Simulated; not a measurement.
Cost and result by functional for the surface energy of the (311) surface of diamond in its 1x1 cell, relaxed from an ideal cut (the real face may reconstruct), outermost plane spacing 0.81 Å in the ideal cut, in the program (plane waves, PAW). Single points on the PBE structure, on one kind of machine; costs are rough ratios of the slab run's core time (references not counted) to the cheapest single point. r2SCAN's cost holds its higher cutoff (500 against 420 eV). Differences are taken against r2SCAN for comparison alone: no measured value is at hand, so the table doesn't rank accuracy.

Model: 22-atom slab, 11.6 Å thick at the start, 10x6x1 mesh, Fermi-Dirac 0.025 eV, dipole correction, all atoms relaxed; held to the part of the start's symmetry that mesh and held atoms allow; no spin (no spin-polarised run to compare, though such a face may carry moments), no spin-orbit, no U. The slab shows no gap on its mesh. These notes are the PBE run's.

```json
[
 {"functional": "LDA", "relative cost": "1", "surface energy (J/m²)": "7.61", "less r2SCAN (J/m²)": "0.28"},
 {"functional": "RPBE", "relative cost": "1", "surface energy (J/m²)": "6.40", "less r2SCAN (J/m²)": "-0.93"},
 {"functional": "PBEsol", "relative cost": "1", "surface energy (J/m²)": "7.18", "less r2SCAN (J/m²)": "-0.15"},
 {"functional": "r2SCAN", "relative cost": "2", "surface energy (J/m²)": "7.33", "less r2SCAN (J/m²)": "0.00"},
 {"functional": "PBE (the relaxed run's value)", "relative cost": "–", "surface energy (J/m²)": "6.78", "less r2SCAN (J/m²)": "-0.55"}
]
```

The values span 1.21 J/m², while the single points' costs differ by a factor of roughly 2. Differences are of unrounded values.

The program is an electronic-structure code.
